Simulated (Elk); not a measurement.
Input and output of a self-consistent single point for CsCl (Pm-3m, 2 atoms in the cell) (Elk).

Method: PBE, all-electron FP-LAPW, Elk's shipped species files, APW+lo basis with extra local orbitals run with Elk 10.2.4.

The change in words: lattice scaled by 0.98. Reference geometry:
```xyz
2
Lattice="4.1159 0.0000 0.0000 0.0000 4.1159 0.0000 0.0000 0.0000 4.1159" Properties=species:S:1:pos:R:3 pbc="T T T"
Cs     0.0000     0.0000     0.0000
Cl     2.0580     2.0580     2.0580
```

Reference input (self-consistent single point, DFT, PBE, all-electron FP-LAPW, Elk's shipped species files, APW+lo basis with extra local orbitals): xctype = 20; rgkmax = 7.5; stype = 3; swidth = 0.000367493 Ha; ngridk = 4 4 4; gmaxvr = 14 1/bohr; nxlo = 2; lorbcnd = true; lmaxi = 2. This run's input differs from it in these lines:

```diff
@@ -28,5 +28,5 @@
 avec
-    7.7779936762    0.0000000000    0.0000000000
-    0.0000000000    7.7779936762    0.0000000000
-    0.0000000000    0.0000000000    7.7779936762
+    7.6224333114    0.0000000000    0.0000000000
+    0.0000000000    7.6224333114    0.0000000000
+    0.0000000000    0.0000000000    7.6224333114
```

Log, with long lists cut:

```
│ Self-consistent loop started │
│ Loop number : 1 │
 total energy                :     -8258.59977765
│ Loop number : 2 │
 total energy                :     -8258.58044687
RMS change in Kohn-Sham potential (target) :   0.2951368375     (  0.1000000000E-05)
Absolute change in total energy (target)   :   0.1933078221E-01 (  0.1000000000E-03)
│ Loop number : 3 │
 total energy                :     -8258.05547838
RMS change in Kohn-Sham potential (target) :   0.2664566415     (  0.1000000000E-05)
Absolute change in total energy (target)   :   0.5298011875     (  0.1000000000E-03)
│ Loop number : 4 │
   [... lines left out ...]
Absolute change in total energy (target)   :   0.5072340991E-03 (  0.1000000000E-03)
│ Loop number : 14 │
 total energy                :     -8252.05083693
RMS change in Kohn-Sham potential (target) :   0.3461578722E-06 (  0.1000000000E-05)
Absolute change in total energy (target)   :   0.1815039941E-03 (  0.1000000000E-03)
│ Loop number : 15 │
 total energy                :     -8252.05083560
RMS change in Kohn-Sham potential (target) :   0.1982407327E-06 (  0.1000000000E-05)
Absolute change in total energy (target)   :   0.4670176895E-04 (  0.1000000000E-03)
Convergence targets achieved

│ Loop number : 16 │

Energies :
 Fermi                       :     0.866477608512E-01
 total energy                :     -8252.05083093

Density of states at Fermi energy :   0.2721142072E-06
 (states/Hartree/unit cell)

Estimated indirect band gap :   0.1947644420
 from k-point      1 to k-point      1
Estimated direct band gap   :   0.1947644420
 at k-point      1

Charges :
 core                        :    46.00000000
 valence                     :    26.00000000
 interstitial                :    3.288571238
 muffin-tins (core leakage)
  species :    1 (Cs)
   atom    1                 :    53.04184561     (  0.1229092515E-04)
  species :    2 (Cl)
   atom    1                 :    15.66958315     (  0.1536652052E-04)
 total in muffin-tins        :    68.71142876
 total calculated charge     :    71.99671868
 total charge                :    72.00000000
 error                       :   0.3281324827E-02

│ Self-consistent loop stopped │
```

The run converged in 16 iterations. The count includes the last loop, which Elk runs after its targets are met. Against the reference run the free energy rises by 60.4 meV/atom and the gap on the mesh goes from 5.271 to 5.300 eV. The energy rise isn't a clean measure of the cost of compression: the basis also shrinks from 377 to 360 functions, and its incompleteness can make up a large part of the difference.

The starting cell comes from a database of computed structures (which also holds hypothetical and non-ambient phases and stackings), without a prior relaxation at this level. Its lattice was rescaled by a random factor within 2.5 % of one. For this run, on top of that: lattice scaled by 0.98. Values depend on the basis (sphere radii, cutoffs, local orbitals), which need not be converged.
